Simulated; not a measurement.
## Point defect Zn on the Al site in corundum

Method: PBE, PAW (plane waves to 420 eV). Cell: 120 sites, 2×2×1; final energies on a 2×2×2 Γ-centred mesh. Site at the start: the Al site. Charged cells carry a point-charge image correction with potential alignment at far atoms. Dielectric constants: PBE linear response of the host. Host gap at this level: 5.85 eV. Finite-size and sampling errors can reach tenths of an eV here. The semilocal functional narrows the gap, so deep levels can fall outside it. Spin–orbit coupling is left out. Each state is the lowest found from its start.

Formation energies E_f are given with the Fermi level at the valence-band maximum. Chemical conditions: O-rich (Δμ(Al) = -7.45 eV, Δμ(Zn) = -2.85 eV, bounded by wurtzite ZnO; only phases computed here count, gases as isolated molecules at 0 K). Reference phases: Al: fcc Al, Zn: hcp Zn.

```csv
charge,moment (μB),point group,largest move off a lattice site (Å),image correction with alignment (eV),"E_f, O-rich (eV)",above the lowest spin state (eV)
+1,2.0,C3,0.11,0.18,1.38,0.00
+1†,not spin-polarised,–,0.12,0.16,–,0.12
0†,1.0,–,0.13,0.00,1.48,0.00
−1,not spin-polarised,C3,0.18,0.14,2.15,0.00
```

† Not settled in this cell, so no level is given: charge 0: a level filled in part.

Point groups are those of the whole cell at tolerances of 0.03 and 0.1 Å ("near" where only the looser one holds); none is given for unsettled states.

Flagged in the runs: a host whose relaxation on this sampling wasn't shown to rest.

All states together cost roughly 2.6 core-hours.
